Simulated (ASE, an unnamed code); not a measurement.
A thermal frame of CoSi2, cell Co32Si64, brought to this temperature after a much hotter stage [in the CHGNet run: it was liquid; mean temperature 2095 K (target 2000 K); density 4.31 g/cm³, volume +15 % from the start crystal's; mean pressure -0.6 GPa against a target of 0], from MD with the machine-learned potential CHGNet 0.3.0 in ASE at 2000 K. The numbers are results of PBE (plane waves, PAW; the unnamed code), not measurements.

| Item | Result |
|---|---|
| plane-wave cutoff | 420 eV |
| k-points | one point, (1/4, 1/4, 1/4) |
| Fermi-Dirac width | 0.172 eV |
| spin | not polarised; no spin-orbit coupling |

A check of the k-sampling: on the last frame of the same run a denser mesh moved the PBE forces by 0.034 eV/Å rms, the static pressure by 0.00 GPa and the free energy by 0 meV/atom.

```xyz
96
Lattice="11.2343 0.0000 0.0000 0.0000 11.2343 0.0000 0.0000 0.0000 11.2343" Properties=species:S:1:pos:R:3:forces:R:3 pbc="T T T"
Co   -0.6426    0.3013    3.4983   1.772   0.356  -1.908
Si   -0.9337    6.2904   -0.5275   0.133   0.257   0.155
Si    2.8758    0.4457    1.1579  -0.777  -0.246   0.096
Co    1.2055    4.2478    3.7491  -2.902   1.618  -1.714
Si    1.0976    2.0009    4.0076  -1.966  -2.598  -0.518
Si    1.2059    4.8743    0.9558   1.115  -0.286   1.466
Co    2.0321   -0.4453    3.5004   0.379   0.480  -0.280
Si    3.3990    3.5290    1.8857  -0.571  -1.382  -0.722
Si    0.8681    4.9315   -1.3376   0.378   0.522  -0.726
Co    3.1390    0.4589   -3.5032   1.073   0.014   0.186
Si    6.4578   -0.4942    8.1517   0.888   0.003  -3.504
Si    4.9473    8.0129    6.4511  -0.340  -1.997   0.700
Co   -1.1700    2.8736    3.1795   1.609  -1.657  -0.223
Si    0.1377    2.6426   11.9670   0.498   0.489  -0.599
Si    3.4979    1.4070   10.2222  -0.553   1.200  -0.164
Co   -0.8659    2.5922    7.8907   0.050   0.809  -0.201
Si    1.9994   -1.3772    7.8154   0.303   0.547  -0.174
Si   -2.2435    4.2312    6.7682   0.622   0.274   0.994
Co    3.2512   -2.2790   11.2943   0.537  -0.323  -0.293
Si    6.1625    1.2346    3.5986  -2.584  -0.287   0.578
Si    4.8165    2.6200    7.5201  -0.490   0.143  -0.638
Co    5.1735    3.4785    3.8011   0.775  -0.331  -0.561
Si    6.0857   -0.7589   10.2456  -0.392  -0.144   1.377
Si    0.6470    4.1251    7.8077  -1.223  -0.007  -0.869
Co    1.8507    6.6218   -0.2254   0.809   0.406   0.245
Si    3.4195   12.6250    5.4370   0.977  -2.947   0.069
Si    2.2053    8.9964    5.0282  -0.343   1.702  -0.285
Co   -1.0990   12.0477    5.5020   0.647   0.291   2.728
Si    1.1880    9.5568    0.8089   0.968   0.437   0.379
Si    3.3534    8.4215    2.1801  -0.655  -0.591   1.804
Co    3.4542    5.3715    2.9609  -1.112   0.861  -0.017
Si    4.0972    7.9041   -1.8534   0.937   1.474  -0.235
Si    7.7301    7.2593    2.4850  -2.254   3.008   0.988
Co    0.3227    8.3333   -0.9336  -2.095   1.383   1.161
Si    5.0203    5.5335    4.5116   0.362   0.697   1.953
Si    8.0191    9.7510    5.6693   1.374  -0.298  -1.733
Co    3.7377    7.3874    4.5250   1.012   0.885  -0.863
Si    1.9313    6.7115    5.5150  -0.125  -2.260   1.589
Si    1.5710    7.4071    8.8496   1.914  -1.282   0.031
Co    0.9577    8.2060    6.9839  -0.212   1.103  -1.245
Si    1.3397    6.5682    3.1578   0.849  -1.788  -0.080
Si   -1.7292   12.5767    9.6456  -0.326   0.263   0.887
Co    2.2638    2.5834    6.8057   1.096   2.350   0.147
Si   -1.5294   10.1527   11.4891   0.126   0.252   0.021
Si    2.6382    5.0423    7.3816   0.797  -0.029  -2.441
Co    3.8069   12.7791    3.1620  -0.409  -1.061  -0.253
Si    4.6230    7.0055   11.7111  -0.512  -0.500  -0.225
Si    4.2746    4.1280   10.4383   1.180   0.639  -0.353
Co    2.3059    3.3033   -0.5317  -1.118   0.232   1.860
Si   10.4856    4.8876    2.2666  -0.539   0.048   0.213
Si    8.4808    1.7145    7.2552  -0.305  -1.320  -0.475
Co    7.5570    1.9325    2.2046   1.467   0.241  -1.679
Si    3.8071   -0.8582   -1.5615  -0.223   0.280  -0.932
Si    5.6156    2.8482    1.4497   0.844   0.214  -0.203
Co   12.2211   -2.6260    2.8764  -0.805   1.473  -0.352
Si   10.4641    4.1849    4.8759   0.328   0.888   0.335
Si   12.0725    2.1411   -1.7711   0.008  -0.858  -0.091
Co    7.4285    1.3339   -0.7028   0.198   0.001   1.012
Si    7.3753   -0.4970    0.8112   0.440  -0.046   1.753
Si    8.1116    3.5108    3.7622  -1.286   0.386   0.309
Co    7.1412   -2.8878    7.0129  -0.830  -0.074   0.733
Si    6.5900    3.2644    9.8817  -0.421  -0.607  -0.522
Si    8.6964   -1.5371    7.9896  -0.046   1.578   0.970
Co    5.4355    1.2120    9.0810  -0.525   1.193   1.298
Si    8.7348    5.9587    3.9888   0.827  -0.782   0.124
Si   10.7269    7.1867    5.8336  -0.317  -1.818  -0.549
Co   10.1967    0.2256    7.9044  -0.870  -1.937  -0.303
Si   10.0996    7.9822    8.1322   1.878  -0.826   1.486
Si   14.0295    3.3450    4.5654   3.948   2.008   0.859
Co    7.1762    4.7375    5.4416  -0.260  -0.033  -1.404
Si    9.6295    1.3357   12.7899   0.164  -1.906  -0.723
Si    7.8067    5.4994    9.9361   1.278  -0.972  -1.251
Co    6.4187    4.9486    0.1724  -1.538   0.122   1.004
Si    4.6337   10.5766    2.2805  -0.137   0.818   0.582
Si    5.4097    4.9382   -4.2885  -0.208  -0.035   0.718
Co    5.7664    8.7238    1.7036   0.746   0.110   0.376
Si    8.2797    3.6670    0.9349  -0.227   0.175  -0.166
Si    4.6075   10.2740   -4.8651  -0.222   1.831   0.629
Co    8.7311    5.9458    1.2023   1.426  -0.657  -1.720
Si    7.0803    7.5454    0.1483  -0.273  -0.322   0.892
Si   10.4031    8.0202    1.2928   0.450  -1.298  -0.649
Co    5.8026    6.7068   -2.9137  -0.958   0.335  -0.273
Si   10.0042    9.5731    2.9130  -0.428  -0.435   1.144
Si    8.5204   12.0946    4.0391  -0.985  -0.165  -0.182
Co    9.2728    8.2054    4.6593  -1.473  -0.420  -1.166
Si    5.7239    5.6223   13.5146  -0.267  -0.231  -0.453
Si    5.6712    9.0837    4.4450   0.500   0.444  -1.039
Co    3.4882    5.9560    9.0870  -0.387  -1.818   1.675
Si    6.8295    2.5909    5.8442  -1.553  -0.834   0.262
Si    8.1317    6.5861    6.2425   0.051   0.391   1.308
Co    9.6130    5.8809    8.6119  -0.736  -0.802  -0.608
Si   11.9155   12.4257    6.8605   0.187  -0.926  -0.064
Si   10.5684    9.6386    5.9080   0.239   1.563   0.002
Co    6.6641   11.2993    5.3728  -0.944   0.673   0.297
Si   11.8373   10.7828    9.5447  -0.880   0.354   0.238
Si    7.6626    7.6362    9.1937   0.441   1.316  -2.006
```

| Item | Value |
|---|---|
| free energy on this k-sampling (the code's own zero, not an all-electron total energy) | -204710.5 eV |
| static pressure (no kinetic part) | -0.19 GPa |
| rms force component | 1.055 eV/Å |
| largest force | 4.51 eV/Å on atom 69 |
